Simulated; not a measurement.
We consider 1T (CdI2-type) MgCl₂, described by G0W0@PBEsol (hard PAW, contour deformation).

The same calculation (at the measured cell, 22.682 Å³/atom) with different numerical settings; throughout: response cutoff 100 eV, empty bands 284:

```csv
run,k mesh,quasiparticle gap on the mesh (eV),quasiparticle gap at Γ (eV)
1,6×6×2,7.941,7.941
2,6×6×4,7.930,7.930
3,9×9×4,7.928,7.928
```

In the column quasiparticle gap on the mesh (eV) the first row differs from the last by +0.013 and the next to last by +0.002.

The last row is no converged limit: other settings stay fixed.

The program is a first-principles code.
